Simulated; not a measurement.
Take MgS in the rock salt structure (space group Fm-3m, No. 225; a = 5.129 Å) as the base. Axes: x, y, z lie along the cube axes.

All numbers come from LDA (PAW, no spin-orbit coupling).

Strains are applied to the cell and any free atomic positions relax; under biaxial strain the out-of-plane vector relaxes too.

One change was made to it. Results:

| quantity | base | after |
|---|---|---|
| smallest direct gap | 3.83 eV | 3.64 eV |
| valence-band top at Γ (three highest levels, from the VBM) | 0.00, 0.00, 0.00 eV | 0.00, -0.12, -0.12 eV |
| valley order (the lowest conduction-band minima on the path, energy above the VBM, named in the base's zone) | X along ⟨100⟩ 2.65 eV; Γ 3.83 eV | X along ⟨100⟩ 2.54 eV; Γ 3.64 eV |

Problem. Which of these changes matches the shifts?
A. biaxial strain +0.42 %, plane normal [111], relaxed out of plane
B. biaxial strain −1.67 %, plane normal [111], relaxed out of plane
C. biaxial strain +0.83 %, plane normal [111], relaxed out of plane

Solution. C, biaxial strain +0.83 %, plane normal [111], relaxed out of plane. For comparison, the valley order in the other runs: biaxial strain −1.67 %, plane normal [111], relaxed out of plane gives X along ⟨100⟩ 2.59 eV; Γ 3.92 eV; biaxial strain +0.42 %, plane normal [111], relaxed out of plane gives X along ⟨100⟩ 2.59 eV; Γ 3.73 eV. Strain in the (111) plane keeps the three X valleys equivalent.

No phonon test of stability was made.
